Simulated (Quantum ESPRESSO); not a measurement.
Output of a Quantum ESPRESSO run (abridged):

```
     G-vector sticks info
     --------------------
     sticks:   dense  smooth     PW     G-vecs:    dense   smooth      PW
     Sum         595     499    151                15957    11513    1969

     bravais-lattice index     =            0
     lattice parameter (alat)  =       6.6434  a.u.
     unit-cell volume          =     335.3556 (a.u.)^3
     number of atoms/cell      =            5
     number of atomic types    =            3
     number of electrons       =        26.00
     number of Kohn-Sham states=           17
     kinetic-energy cutoff     =      40.0000  Ry
     charge density cutoff     =     200.0000  Ry
     scf convergence threshold =      1.0E-10
     mixing beta               =       0.4000
     number of iterations used =            8  plain     mixing
     Exchange-correlation= SLA  PZ   NOGX NOGC
                           (   1   1   0   0   0   0   0)

     crystal axes: (cart. coord. in units of alat)
               a(1) = (   1.000000   0.000000   0.000000 )
               a(2) = (  -0.500000   0.866025   0.000000 )
               a(3) = (   0.000000   0.000000   1.320706 )

     reciprocal axes: (cart. coord. in units 2 pi/alat)
               b(1) = (  1.000000  0.577350 -0.000000 )
               b(2) = (  0.000000  1.154701  0.000000 )
               b(3) = (  0.000000 -0.000000  0.757171 )

     ./cd_lda_v1.uspp.F.UPF
     Pseudo is Ultrasoft + core correction, Zval = 12.0
     Using radial grid of  889 points,  6 beta functions with:
     Q(r) pseudized with  6 coefficients,  rinner =    1.000   1.000   1.000
                                                       1.000   1.000

     ./h_lda_v1.4.uspp.F.UPF
     Pseudo is Ultrasoft, Zval =  1.0
     Using radial grid of  615 points,  2 beta functions with:
     Q(r) pseudized with  8 coefficients,  rinner =    0.700

     ./o_lda_v1.2.uspp.F.UPF
     Pseudo is Ultrasoft + core correction, Zval =  6.0
     Using radial grid of  737 points,  5 beta functions with:
     Q(r) pseudized with  8 coefficients,  rinner =    0.900   0.900   0.900
                                                       0.900   0.900

     atomic species   valence    mass     pseudopotential
     Cd               12.00   112.41400     Cd( 1.00)
     H                 1.00     1.00800     H ( 1.00)
     O                 6.00    15.99900     O ( 1.00)

     No symmetry found

   Cartesian axes

     site n.     atom                  positions (alat units)
         1        Cd     tau(   1) = (  -0.0040485  -0.0062466  -0.0023614  )
         2        H      tau(   2) = (   0.5030730   0.3116184   0.7401313  )
         3        H      tau(   3) = (   0.0035060   0.5769166   0.5714125  )
         4        O      tau(   4) = (   0.4829000   0.2947881   1.0079744  )
         5        O      tau(   5) = (   0.0145705   0.5549741   0.3242543  )

     number of k points=   244  Gaussian smearing, width (Ry)=  0.0007

     Number of k-points >= 100: set verbosity='high' to print them.

     Dense  grid:    15957 G-vectors     FFT dimensions: (  30,  30,  40)

     Smooth grid:    11513 G-vectors     FFT dimensions: (  27,  27,  36)

     Initial potential from superposition of free atoms

     starting charge      25.4999, renormalised to      26.0000

     negative rho (up, down):  1.927E-02 0.000E+00

     Self-consistent Calculation

     iteration #  1     ecut=    40.00 Ry     beta= 0.40
     Davidson diagonalization with overlap
     ethr =  1.00E-02,  avg # of iterations =  4.3

     negative rho (up, down):  1.909E-02 0.000E+00

     total energy              =    -181.29964136 Ry
     estimated scf accuracy    <       0.54995927 Ry

     iteration #  2     ecut=    40.00 Ry     beta= 0.40
     Davidson diagonalization with overlap
     ethr =  2.12E-03,  avg # of iterations =  2.0

     negative rho (up, down):  1.929E-02 0.000E+00

     total energy              =    -181.43122254 Ry
     estimated scf accuracy    <       0.05183450 Ry

     iteration #  3     ecut=    40.00 Ry     beta= 0.40
     Davidson diagonalization with overlap
     ethr =  1.99E-04,  avg # of iterations =  2.5

     negative rho (up, down):  1.945E-02 0.000E+00

     total energy              =    -181.43319849 Ry
     estimated scf accuracy    <       0.00936544 Ry

   [... 7 blocks of this kind left out ...]

     iteration # 11     ecut=    40.00 Ry     beta= 0.40
     Davidson diagonalization with overlap
     ethr =  5.48E-11,  avg # of iterations =  2.9

     negative rho (up, down):  1.950E-02 0.000E+00

     total energy              =    -181.43386560 Ry
     estimated scf accuracy    <          1.1E-10 Ry

     iteration # 12     ecut=    40.00 Ry     beta= 0.40
     Davidson diagonalization with overlap
     ethr =  4.16E-13,  avg # of iterations =  7.5

     negative rho (up, down):  1.950E-02 0.000E+00

     End of self-consistent calculation

     Number of k-points >= 100: set verbosity='high' to print the bands.

     the Fermi energy is     5.2620 ev

!    total energy              =    -181.43386560 Ry
     estimated scf accuracy    <          1.4E-11 Ry
     smearing contrib. (-TS)   =      -0.00000000 Ry
     internal energy E=F+TS    =    -181.43386560 Ry

     The total energy is F=E-TS. E is the sum of the following terms:
     one-electron contribution =     -58.34554417 Ry
     hartree contribution      =      48.12491983 Ry
     xc contribution           =     -54.89496694 Ry
     ewald contribution        =    -116.31827432 Ry

     convergence has been achieved in  12 iterations

     negative rho (up, down):  1.950E-02 0.000E+00

     Forces acting on atoms (cartesian axes, Ry/au):

     atom    1 type  1   force =     0.00008090    0.00043163    0.00453614
     atom    2 type  2   force =     0.00306402    0.00336042   -0.09635803
     atom    3 type  2   force =    -0.01254689    0.02751118    0.33635199
     atom    4 type  3   force =     0.00127952   -0.00855205    0.10409482
     atom    5 type  3   force =     0.00812246   -0.02275118   -0.34862492

     Total force =     0.506366     Total SCF correction =     0.000013

     negative rho (up, down):  1.950E-02 0.000E+00
          total   stress  (Ry/bohr**3)                   (kbar)     P=       58.23
  -0.00035759   0.00002838  -0.00013877          -52.60        4.18      -20.41
   0.00002838  -0.00031151   0.00016168            4.18      -45.82       23.78
  -0.00013877   0.00016168   0.00185671          -20.41       23.78      273.13

   JOB DONE.
```

### Question
What input produced this log?

### Answer
Other spellings and defaults could give the same log, and not every line can be read from it. The input that was run (DFT, LDA (PZ), plane waves, GBRV 1.5 ultrasoft (LDA) pseudopotentials):

```fortran
&CONTROL
   calculation = 'scf',
   prefix = 'scf',
   outdir = './out',
   pseudo_dir = './',
   tprnfor = .true.,
   tstress = .true.,
/
&SYSTEM
   ibrav = 0,
   nat = 5,
   ntyp = 3,
   ecutwfc = 40,
   ecutrho = 200,
   occupations = 'smearing',
   smearing = 'gaussian',
   degauss = 0.000734986,
/
&ELECTRONS
   conv_thr = 1.0d-10,
   mixing_beta = 0.4,
/
ATOMIC_SPECIES
Cd   112.4140  cd_lda_v1.uspp.F.UPF
H      1.0080  h_lda_v1.4.uspp.F.UPF
O     15.9990  o_lda_v1.2.uspp.F.UPF
ATOMIC_POSITIONS {angstrom}
Cd   -0.0142326232   -0.0219602526   -0.0083016482
H     1.7685682237    1.0955039304    2.6019538499
H     0.0123254482    2.0281677013    2.0088177979
O     1.6976494370    1.0363363789    3.5435641228
O     0.0512230299    1.9510282420    1.1399258777
K_POINTS {automatic}
9 9 6  0 0 0
CELL_PARAMETERS {angstrom}
   3.5155300000     0.0000000000     0.0000000000
  -1.7577650000     3.0445380000     0.0000000000
   0.0000000000     0.0000000000     4.6429800000
```

The starting cell comes from a database of computed structures (which also holds hypothetical and non-ambient phases and stackings), without a prior relaxation at this level. Its atoms were displaced at random from the sites of space group no. 164. The pressure of about 6 GPa is that of the displaced atoms in this cell, so it doesn't tell how far the cell is from its equilibrium volume. Forces in this geometry exceed 1 eV/Å.
